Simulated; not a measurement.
Start from SnSe$_{2}$ in the 2H-MoS2 type structure (space group P6_3/mmc, No. 194; a = 3.7697 Å, c = 11.2918 Å; a hypothetical phase, not in the database extracts checked; MoS2-type layers stacked along the Cartesian z axis, but so close that they are not separate van der Waals layers: Se–Se contacts between them are 3.09 Å).

The values are results of Kohn–Sham DFT with the PBEsol-D3(BJ) functional, run with PAW and 420 eV plane waves, no spin-orbit coupling, not measurements.

Before the change:

Density: 6.61 g/cm³
c/a ratio: 2.995

It is then changed as follows: the layers are restacked (two layers a cell, second turned by 180° and shifted by a/√3 one way, start P6_3/mmc; a/√3 is a third of the long diagonal of a hexagonal layer's cell, and shifts in brackets are in units of the in-plane vectors) and relaxed.

Starting cell:

```yaml
crystal:
  lattice:
    - [-1.88483, -3.26462, 0.00000]
    - [-1.88483, 3.26462, 0.00000]
    - [0.00000, 0.00000, -11.29180]
  atoms:
    - { symbol: Se, position: [0.66667, 0.33333, 0.00000] }
    - { symbol: Sn, position: [0.33333, 0.66667, 0.84690] }
    - { symbol: Se, position: [0.66667, 0.33333, 0.69381] }
    - { symbol: Se, position: [0.66667, 0.33333, 0.50000] }
    - { symbol: Sn, position: [0.00000, 0.00000, 0.34690] }
    - { symbol: Se, position: [0.66667, 0.33333, 0.19381] }
```

Predict the new density, c/a ratio and energy relative to the base.

The density shrinks by 0.91 g/cm³, from 6.61 g/cm³ to 5.70 g/cm³; the c/a ratio falls by 0.0306 (2.995 → 2.965); the energy grows by 0.04 eV/atom. This is more than a sliding of van der Waals layers: Se atoms of neighbouring layers now sit directly atop each other and bond covalently at 2.50 Å, which links the layers into a three-dimensional network.

Whether these cells are dynamically stable was not tested. All final runs are without spin polarisation.
